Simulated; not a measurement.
H on the 1x1 (111) surface of fcc Ni, ferromagnetic, one in a 2x2 cell, energies for each (21.5 Å²). Energies are against ½ H2(g), without zero-point or thermal terms; each row is named by its start.

Method: PBE (plane waves to 420 eV, PAW).

Set-up: 17 atoms, 6.0 Å thick at the start under the adsorbate (thin: gaps and levels are the slab's own); mesh 7x7x1; 0.1 eV smearing; dipole correction on; 8 atoms held, the rest relaxed; each run with such symmetry as its start has; spin-polarised, no spin-orbit, no U, no dispersion correction.

A negative adsorption energy means that the adsorbate is more stable on the surface than in its reference. Heights count from the host atoms within 0.3 Å of the top one.

| starting site | E_ads (eV) | height (Å) | nearest host atom (Å) | bonded to | Δ work function (eV) | lateral drift (Å) | moment (μB) |
|---|---|---|---|---|---|---|---|
| top Ni | 0.02 | 1.47 | Ni 1.47 | Ni | 0.18 | 0.0 | 10.1 |
| hollow Ni-Ni-Ni over Ni at depth 2.0 Å | -0.55 | ? | Ni 1.70 | 3 Ni | 0.03 | 0.0 | 10.0 |
| hollow Ni-Ni-Ni over Ni at depth 4.0 Å | -0.56 | 0.91 | Ni 1.70 | 3 Ni | ? | 0.0 | 10.0 |
| bridge Ni-Ni (span 2.5 Å) | -0.56 | 0.91 | Ni 1.70 | 3 Ni | 0.03 | 0.7 | 10.0 |

Task: Some entries are withheld; supply them.

Result: 
- hollow Ni-Ni-Ni over Ni at depth 2.0 Å, height (Å): 0.92
- hollow Ni-Ni-Ni over Ni at depth 4.0 Å, Δ work function (eV): 0.02
